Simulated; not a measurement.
**The (110) surface of ceria in its 1x1 cell (cut with top plane Ce + 2 O, bottom plane Ce + 2 O), outermost plane spacing 1.93 Å in the ideal cut**

Level of theory: r2SCAN, at the PBE geometry (plane waves to 500 eV, PAW).

Model: 21-atom slab, Ce7O14, 11.6 Å thick at the start, 7x5x1 mesh, Fermi-Dirac 0.025 eV, dipole correction, single point; on the structure that PBE left under its start's symmetry; no spin, no spin-orbit, no U.

The surface energy (mean of both faces) comes out as 77 meV/Å², the ionisation potential (bulk valence edge below the top vacuum level) is 5.65 eV and the electron affinity (the ionisation potential less the bulk band gap) is 3.50 eV. The cost is roughly 15 core-minutes.
